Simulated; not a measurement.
What isotropic strain −2.00 % does to HgTe

The reference is HgTe in the zinc blende structure (space group F-43m, No. 216; a = 6.4350 Å).

Now apply this change: every lattice vector is shortened by 2.00 %; the atoms relax in the strained cell.

Level of theory: LDA (PAW; 420 eV plane waves; without spin-orbit coupling). Settings: 9×9×9 k-points, 0.05 eV Fermi–Dirac smearing.

The volume per atom shrinks by 1.96 Å³, from 33.31 Å³ to 31.35 Å³ and the space group stays F-43m (No. 216). The shortest interatomic distance shrinks by 0.0557 Å (2.786 Å → 2.731 Å) and the energy goes up by 19 meV/atom. The pressure goes from zero to 3.4 GPa and the band gap is still zero.

The mesh was chosen for an insulator and is coarse for the gapless case. With Hg and Te present, leaving out spin-orbit coupling can change the band edges. Whether these cells are dynamically stable was not tested. The final runs are not spin-polarised. The zero gap is a property of the material: zinc blende HgTe is a semimetal with inverted bands, whose highest filled and lowest empty levels belong to one degenerate level at Γ, which isotropic strain does not split.
